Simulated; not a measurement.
Adsorption energy and surface dipole of H on the 1x1 (110) surface of bcc W, one in a 1x1 cell, started at the site 'hollow W-W-W', worked from the runs' numbers; total energies count from the potentials' own zero.

The numbers are results of PBE (plane waves to 420 eV, PAW), not measurements.

Slab: 4 W atoms, 6.6 Å thick at the start under the adsorbate (thin: gaps and levels are the slab's own); k 12x12x1, smearing 0.1 eV, dipole-corrected; 2 atoms held, the rest relaxed; start symmetry kept, larger cells not searched; no spin, no spin-orbit, no U, no dispersion correction. At the end it is bonded to 3 W. In PBE it is, or lies within 0.03 eV of, the lowest of the starts that converged.

```
quantity                                                            value
----------------------------------------------------------  -------------
slab with the adsorbate                                     -41552.976 eV
clean slab, same cell and mesh                              -41536.375 eV
reference, ½ H2(g)                                             -15.872 eV
area of the cell                                                  7.17 Å²
change of the step from the bottom to the top vacuum level      -0.418 eV
```

**Question.** What is the adsorption energy against this reference?

**Answer.** E(slab + adsorbate) − E(slab) − E(reference) = -0.73 eV, so in this state the adsorbate is more stable than in the reference, at a coverage of 13.95 a nm².

**Question.** What dipole does adsorption add to the slab along the outward normal (Helmholtz relation, ε₀ = 0.005526 e/(V·Å))?

**Answer.** p = −ε₀·A·ΔV = 0.017 e·Å = 0.08 D; its positive end points to the vacuum, which lowers the vacuum level.
